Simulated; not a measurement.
The parent structure is La$_{2}$O$_{3}$ (space group P-3m1, No. 164; a = 3.906 Å, c = 6.039 Å).

Modification: every O is replaced by S, then cell and atoms are relaxed.

Levels (PAW, earlier PAW set): PBEsol (420 eV, without spin-orbit coupling); r2SCAN (500 eV, no spin-orbit coupling); HSE06 (420 eV, without spin-orbit coupling); PBEsol+SOC (600 eV, noncollinear with spin-orbit coupling).

One geometry, relaxed with PBEsol, under each level:

The valence-band top lists the three highest levels at Γ (Kramers pairs under SOC), from the VBM.

```tsv
level	band gap	lowest conduction level above the VBM at special points	valence-band top at Γ	hole mass	pressure
PBEsol	2.11 eV	Γ 2.11 eV; M 2.21 eV; K 2.26 eV; A 2.61 eV	0.00, -0.58, -0.58 eV	0.36 mₑ along c, 0.55 mₑ across (at Γ)	0.00 GPa
r2SCAN	2.57 eV	Γ 2.57 eV; M 2.68 eV; K 2.65 eV; A 3.07 eV	–	–	3.38 GPa
HSE06	[?]	[?]	–	–	–
PBEsol+SOC	2.10 eV	Γ 2.10 eV; M 2.20 eV; K 2.26 eV; A 2.59 eV	0.00, -0.54, -0.64 eV	0.36 mₑ along c, 0.54 mₑ across (at Γ)	–
```

**Question.** Give the withheld HSE06 results.

**Answer.** 
- HSE06, band gap: 3.01 eV
- HSE06, lowest conduction level above the VBM at special points: Γ 3.01 eV; M 3.19 eV; K 3.18 eV

Single points use the geometry relaxed with PBEsol. Their cutoffs differ, which shifts pressures a little. The spin-orbit shifts are approximate. Masses are band curvatures over ±0.01 Å⁻¹ around the edge. No phonon test of stability was made. As relaxed here, La2S3 is a hypothetical phase, not in the database extracts checked.
